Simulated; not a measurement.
# SrTe under a change: tensor shear ε_xy = +0.86 %

Consider SrTe in the rock salt structure (space group Fm-3m, No. 225; a = 6.7190 Å). Axes: x, y, z lie along the cube axes.

The change: a pure shear with ε_xy = ε_yx = 0.0086, atoms relaxed at fixed cell.

The values are results of PBE (PAW, no SOC), not measurements. Settings: 9×9×9 k-points, 0.05 eV Fermi–Dirac smearing.

The volume per atom stays essentially unchanged (37.92 Å³ against 37.91 Å³) and the shortest interatomic distance is still 3.360 Å. The energy grows by 0.5 meV/atom and the pressure (mean of the normal stresses, compression positive) is still -0.01 GPa. The band gap shrinks by 0.04 eV, from 1.78 eV to 1.74 eV and the gap character amounts to indirect, Γ → X. The electron mass remains 1.3 mₑ along k, 0.26 mₑ across (at X) and the valence-band top at Γ (three highest levels, from the VBM) goes from 0.00, 0.00, 0.00 eV to 0.00, -0.04, -0.08 eV. The stress (xx, yy, zz, yz, xz, xy; compression positive) is (-0.01, -0.01, -0.01, 0.00, 0.00, -0.25) GPa.

Final structure:

```
SrTe
1.0
    0.02889     3.35951     3.35951
    3.35951     0.02889     3.35951
    3.38841     3.38841     0.00000
Sr Te
1 1
Direct
  0.00000   0.00000   0.00000
  0.50000   0.50000   0.50000
```

Spin-orbit coupling, missing from the scalar runs, can matter with Te. The cells carry an imposed strain or load. Masses are band curvatures over ±0.01 Å⁻¹ around the edge. Along k means along the line from Γ to the band edge. Stability against distortions was not tested. k-point labels follow each cell's own Brillouin zone.
